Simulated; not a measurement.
Consider the formation energy of TeO2 (P4₁2₁2) from the elements. Reaction: Te (P3₁21) + O2 (gas) → TeO2 (P4₁2₁2). Negative: the products are lower in energy. The value is per atom of the solid.

TeO2 (P4₁2₁2), 12 atoms in the cell, k-point mesh 8×8×6 on the run's own vectors.
```cif
data_O8Te4
_chemical_formula_sum 'Te4 O8'
_space_group_name_H-M_alt 'P41212'
_space_group_IT_number 92
_space_group_name_Hall 'P 4abw 2nw'
_cell_length_a 4.86406
_cell_length_b 4.86406
_cell_length_c 7.53558
_cell_angle_alpha 90.000
_cell_angle_beta 90.000
_cell_angle_gamma 90.000
loop_
_atom_site_label
_atom_site_type_symbol
_atom_site_symmetry_multiplicity
_atom_site_Wyckoff_symbol
_atom_site_fract_x
_atom_site_fract_y
_atom_site_fract_z
_atom_site_occupancy
Te1 Te 4 a 0.02222 0.02222 0.00000 1
O1 O 8 b 0.14100 0.25126 0.19220 1
```

Te (P3₁21), 3 atoms in the cell, k-point mesh 12×12×6 on the run's own vectors. Conventional cell: a = b = 4.3171 Å, c = 5.9673 Å, α = β = 90.00°, γ = 120.00°.

An isolated O2 molecule (triplet) in a box of 11 × 11 × 13 Å.

All numbers come from an electronic-structure code, plane waves with PAW, its PAW set soft_1, cutoff 420 eV, 500 eV for r2SCAN. The structures are at rest with PBE+D3(BJ); other levels are single points on them, but for the rows marked own geometry. HSE06 runs on coarser k-point meshes, mended by the PBE difference between the two meshes. Neutral cells; Fermi-Dirac smearing of at most 0.05 eV in the solids, energies taken to zero width. The lattices are those relaxed with PBE+D3(BJ), so at other levels the solids can be strained, which adds to the spread. Space groups of crystals are read within 0.01 Å. Nuclei at rest; no vibrational terms. Cells are local rest points, mostly with their start's symmetry. The runs are scalar-relativistic, without spin-orbit coupling.

Task: Predict the value from PBE+D3(BJ).

Result: -1.04 eV/atom, for Te (P3₁21) + O2 (gas) → TeO2 (P4₁2₁2).

Task: How does the value move with the functional?

Result: 
| Method | value (eV/atom) | less PBE+D3(BJ) |
|---|---|---|
| r2SCAN+D4 | -1.10 | -0.06 |
| HSE06+D3(BJ) | -0.99 | 0.05 |
| r2SCAN+D4 (own geometry) | -1.11 | -0.07 |

The levels shown span 0.12 eV/atom, from r2SCAN+D4 (own geometry) (-1.11) to HSE06+D3(BJ) (-0.99).
